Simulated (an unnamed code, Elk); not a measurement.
An Elk input for a self-consistent single point of YbCuPb (P6_3/mmc, 6 atoms in the cell) (DFT, LDA (PW92), all-electron FP-LAPW, Elk's shipped species files, APW+lo basis with extra local orbitals):

```
tasks
  0

rgkmax
  8.0

gmaxvr
  16.0

nxlo
  2

lorbcnd
  .true.

rmtscf
  0.95

lmaxi
  3

swidth
  0.00367493

maxscl
  100

avec
    9.1181810975    0.0000001571    0.0000000000
   -4.5590906848    7.8965763881    0.0000000000
    0.0000000000    0.0000000000   13.8784699127

sppath
  './'

atoms
  3
  'Yb.in'
  2
  0.0000000000  0.0000000000  0.5000000000    0.0 0.0 0.0
  0.0000000000  0.0000000000  0.0000000000    0.0 0.0 0.0
  'Cu.in'
  2
  0.6666666667  0.3333333333  0.2500000000    0.0 0.0 0.0
  0.3333333333  0.6666666667  0.7500000000    0.0 0.0 0.0
  'Pb.in'
  2
  0.6666666667  0.3333333333  0.7500000000    0.0 0.0 0.0
  0.3333333333  0.6666666667  0.2500000000    0.0 0.0 0.0

ngridk
  5 5 3
```

Problem. Translate this input to the unnamed code.

Solution. One input that does it (others would too):

Unnamed-code input:
```yaml
# YbCuPb
crystal:
  lattice:
    - [4.82513400, 0.00000000, 0.00000000]
    - [-2.41256700, 4.17868800, 0.00000000]
    - [0.00000000, 0.00000000, 7.34417000]
  atoms:
    - { symbol: Yb, position: [0.00000000, 0.00000000, 0.50000000] }
    - { symbol: Yb, position: [0.00000000, 0.00000000, 0.00000000] }
    - { symbol: Cu, position: [0.66666700, 0.33333300, 0.25000000] }
    - { symbol: Cu, position: [0.33333300, 0.66666700, 0.75000000] }
    - { symbol: Pb, position: [0.66666700, 0.33333300, 0.75000000] }
    - { symbol: Pb, position: [0.33333300, 0.66666700, 0.25000000] }
basis:
  ecutwfc: 420.0
kpoints:
  mp_grid: { grid: [5, 5, 3] }
hamiltonian:
  xc: lda
  pseudopotentials: { paw: { folder: ./paw }, kind: paw }
scf:
  occupations: { method: fermi_dirac, width: 0.1 }
output:
  forces: true
  eigenvalues: true
  stress: true
```

Basis settings and potentials, where a program has them, do not carry over. This input uses DFT, LDA (PW92), plane waves, PAW files made with PBE. LDA parametrisations can differ slightly between programs.

The starting cell comes from a database of computed structures (which also holds hypothetical and non-ambient phases and stackings), without a prior relaxation at this level. Its lattice was rescaled by a random factor within 2.5 % of one.
